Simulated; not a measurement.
## What biaxial strain −4.27 %, plane normal [001], relaxed out of plane does to AlSb

Take AlSb in the zinc blende structure (space group F-43m, No. 216; a = 6.157 Å) as the base. Axes: x, y, z lie along the cube axes.

It is then changed as follows: compressive biaxial strain of 4.27 % in the plane normal to [001], as in epitaxy on a mismatched substrate; the out-of-plane cell vector and the atoms relax.

Calculations: Kohn–Sham DFT with the PBEsol functional, run with PAW and 420 eV plane waves, no SOC. Γ-centred 13×13×13 mesh, Fermi–Dirac width 0.05 eV.

```json
[
 {"quantity": "volume per atom", "base": "29.18 Å³", "changed": "27.84 Å³", "shift": "-1.332 Å³"},
 {"quantity": "space group", "base": "F-43m (No. 216)", "changed": "I-4m2 (No. 119)", "shift": "–"},
 {"quantity": "shortest interatomic distance", "base": "2.666 Å", "changed": "2.629 Å", "shift": "-0.037 Å"},
 {"quantity": "energy relative to the base (free energy F)", "base": "0 meV/atom", "changed": "+29 meV/atom", "shift": "+29 meV/atom"},
 {"quantity": "pressure (mean of the normal stresses, compression positive)", "base": "0.01 GPa", "changed": "2.64 GPa", "shift": "+2.63 GPa"},
 {"quantity": "band gap", "base": "1.14 eV", "changed": "0.74 eV", "shift": "-0.40 eV"},
 {"quantity": "gap character", "base": "–", "changed": "indirect, Γ → Γ–X (86 % along)", "shift": "–"},
 {"quantity": "smallest direct gap", "base": "1.47 eV", "changed": "1.61 eV", "shift": "+0.134 eV"},
 {"quantity": "valence-band top at Γ (three highest levels, from the VBM)", "base": "0.00, 0.00, 0.00 eV", "changed": "0.00, 0.00, -0.48 eV", "shift": "–"},
 {"quantity": "valley order (the lowest conduction-band minima on the path, energy above the VBM, named in the base's zone)", "base": "a point along ⟨100⟩, about 0.9 Å⁻¹ from Γ 1.14 eV; L along ⟨111⟩ 1.28 eV; Γ 1.47 eV", "changed": "a point along [010], about 0.9 Å⁻¹ from Γ 0.74 eV; L along [111] 1.10 eV; X along [001] 1.21 eV; Γ 1.61 eV", "shift": "–"},
 {"quantity": "out-of-plane strain", "base": "–", "changed": "+4.14 %", "shift": "–"},
 {"quantity": "ratio −ε⊥/ε∥", "base": "–", "changed": "0.97", "shift": "–"},
 {"quantity": "mean in-plane stress (compression positive)", "base": "–", "changed": "+4.0 GPa", "shift": "–"}
]
```

Final structure (turned so that z lies along the plane normal):

```
CELL_PARAMETERS angstrom
      4.16778     0.00000     0.00000
      0.00000     4.16778     0.00000
      2.08389    -2.08389     3.20589
ATOMIC_POSITIONS crystal
  Sb 0.25000 0.25000 0.50000
  Al 0.00000 0.00000 0.00000
```

With Sb present, leaving out spin-orbit coupling can change the band edges. Whether these cells are dynamically stable was not tested. Labels are those of the standard path for the cell's own space group.
